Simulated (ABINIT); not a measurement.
```yaml
crystal:
  lattice:
    - [3.23485, 0.00000, 0.00000]
    - [-1.61742, 2.80146, 0.00000]
    - [0.00000, 0.00000, 13.18464]
  atoms:
    - { symbol: W, position: [0.33333, 0.66667, 0.25000] }
    - { symbol: W, position: [0.66667, 0.33333, 0.75000] }
    - { symbol: S, position: [0.33333, 0.66667, 0.62980] }
    - { symbol: S, position: [0.66667, 0.33333, 0.37020] }
    - { symbol: S, position: [0.66667, 0.33333, 0.12980] }
    - { symbol: S, position: [0.33333, 0.66667, 0.87020] }
```

Level of theory: PBE, PAW (JTH v2.0 PBE PAW) (plane waves; ABINIT).

The set-up and first iterations of an ABINIT log for WS2 (P6_3/mmc, 6 atoms in the cell):

```
 DATASET    1 : space group P6_3/m m c (#194); Bravais hP (primitive hexag.)

 DATASET    2 : space group P6_3/m m c (#194); Bravais hP (primitive hexag.)

 -outvars: echo values of preprocessed input variables --------
            acell      6.1129782157E+00  6.1129782157E+00  2.4915349203E+01 Bohr
           diemac      4.00000000E+00
             ecut      2.10000000E+01 Hartree
           enunit           2
           getden1          0
           getden2          1
             iscf1         17
             iscf2         -2
              ixc          11
           jdtset        1    2
           kptopt1          1
           kptopt2         -7
         kptrlatt        8    0    0      0    8    0      0    0    2
          kptrlen1     4.89038257E+01
          kptrlen2     3.00000000E+01
            natom           6
            nband1         29
            nband2         33
           nbdbuf1          0
           nbdbuf2          2
   [... lines left out ...]
                       3.3333333554E-01  6.6666666888E-01  8.7020000271E-01
            znucl       74.00000   16.00000

== DATASET  1 ==================================================================

 Exchange-correlation functional for the present dataset will be:
  GGA: Perdew-Burke-Ernzerhof functional - ixc=11
 Citation for XC functional:
  J.P.Perdew, K.Burke, M.Ernzerhof, PRL 77, 3865 (1996)

 Real(R)+Recip(G) space primitive vectors, cartesian coordinates (Bohr,Bohr^-1):
 R(1)=  6.1129782  0.0000006  0.0000000  G(1)=  0.1635864  0.0944467  0.0000000
 R(2)= -3.0564896  5.2939941  0.0000000  G(2)= -0.0000000  0.1888933  0.0000000
 R(3)=  0.0000000  0.0000000 24.9153492  G(3)=  0.0000000  0.0000000  0.0401359
 Unit cell volume ucvol=  8.0631234E+02 bohr^3
 Angles (23,13,12)=  9.00000000E+01  9.00000000E+01  1.20000000E+02 degrees

 Coarse grid specifications (used for wave-functions):

 getcut: wavevector=  0.0000  0.0000  0.0000  ngfft=  27  27 108
         ecut(hartree)=     21.000   => boxcut(ratio)=   2.06383

 Fine grid specifications (used for densities):

 getcut: wavevector=  0.0000  0.0000  0.0000  ngfft=  36  36 150
         ecut(hartree)=     42.000   => boxcut(ratio)=   2.01864

   5.56838800E+03                                ecore*ucvol(ha*bohr**3)

_setup2: Arith. and geom. avg. npw (full set) are    3705.148    3705.122
--- !BeginCycle
solver: {iscf: 17, nstep: 50, nline: 4, wfoptalg: 10, }
tolerances: {tolvrs: 1.00E-10, }
...

     iter   Etot(hartree)      deltaE(h)  residm     nres2
 ETOT  1  -175.91932704810    -1.759E+02 2.034E+00 6.061E+00
 ETOT  2  -179.69469080301    -3.775E+00 1.429E-02 3.561E+01
 ETOT  3  -179.57834555436     1.163E-01 1.106E-02 1.085E+01
 ETOT  4  -179.54293720550     3.541E-02 7.042E-03 1.478E+00
 ETOT  5  -179.53955649506     3.381E-03 5.892E-03 6.724E-02
```

Q: Will this run converge, and how will it end?

A: The self-consistent stage converges in 15 iterations, so its total energy, forces and stress are usable. The band-structure stage that follows at fixed density runs to its end, but at some k-points the wavefunctions miss their threshold (tolwfr of 1e-12) after 50 iterations, so the bands aren't fully converged. The log goes on:

```
   [... 6 lines left out ...]
 ETOT 12  -179.53968909995    -1.493E-08 1.180E-03 1.172E-07
 ETOT 13  -179.53968910118    -1.228E-09 1.067E-03 7.934E-09
 ETOT 14  -179.53968910118     3.638E-12 2.870E-04 7.450E-10
 ETOT 15  -179.53968910118     3.382E-12 2.302E-04 4.604E-11
 At SCF step   15       nres2   =  4.60E-11 < tolvrs=  1.00E-10 =>converged.

 Cartesian components of stress tensor (hartree/bohr^3)
  sigma(1 1)=  1.80424161E-04  sigma(3 2)=  0.00000000E+00
  sigma(2 2)=  1.80424162E-04  sigma(3 1)=  0.00000000E+00
  sigma(3 3)=  1.46517124E-04  sigma(2 1)=  3.41364554E-13

 ----iterations are completed or convergence reached----

 reduced coordinates (array xred) for    6 atoms
       0.333333335540      0.666666668882      0.250000002185
       0.666666668873      0.333333335549      0.750000002185
       0.333333335540      0.666666668882      0.629800001659
       0.666666668873      0.333333335549      0.370200002710
       0.666666668873      0.333333335549      0.129800001659
       0.333333335540      0.666666668882      0.870200002710
 cartesian forces (eV/Angstrom) at end:
    1     -0.00000000000000    -0.00000000000000    -0.00000000000000
    2      0.00000000000000     0.00000000000000    -0.00000000000000
   [... lines left out ...]
 Fermi (or HOMO) energy (hartree) =   0.21994   Average Vxc (hartree)=  -0.37860
 Fermi (or HOMO) energy (eV) =   5.98492   Average Vxc (eV)= -10.30217
total_energy        : -1.79539689090198E+02
-Cartesian components of stress tensor (GPa)         [Pressure= -4.9757E+00 GPa]
 Unit cell volume ucvol=  8.0631234E+02 bohr^3
 scprqt:  WARNING -
   [... lines left out ...]

 ----iterations are completed or convergence reached----

 reduced coordinates (array xred) for    6 atoms
       0.333333335540      0.666666668882      0.250000002185
       0.666666668873      0.333333335549      0.750000002185
       0.333333335540      0.666666668882      0.629800001659
       0.666666668873      0.333333335549      0.370200002710
       0.666666668873      0.333333335549      0.129800001659
       0.333333335540      0.666666668882      0.870200002710

 Calculation completed.
```

The starting cell comes from a database of computed structures (which also holds hypothetical and non-ambient phases and stackings), without a prior relaxation at this level. Its lattice was rescaled by a random factor within 2.5 % of one.

The run was DFT, PBE, plane waves, PAW (JTH v2.0 PBE PAW). Main settings of its input:

- pseudos: [W.GGA_PBE-JTH.xml, S.GGA_PBE-JTH.xml]
- ecut: 21 Ha
- pawecutdg: 42 Ha
- pawxcdev: 0
- ixc: 11
- occopt: 1
- ngkpt: 8 8 2
- nshiftk: 1
- shiftk: 0 0 0
- potentials: JTH v2.0 PBE PAW
- nband: 29
- kptopt: 1
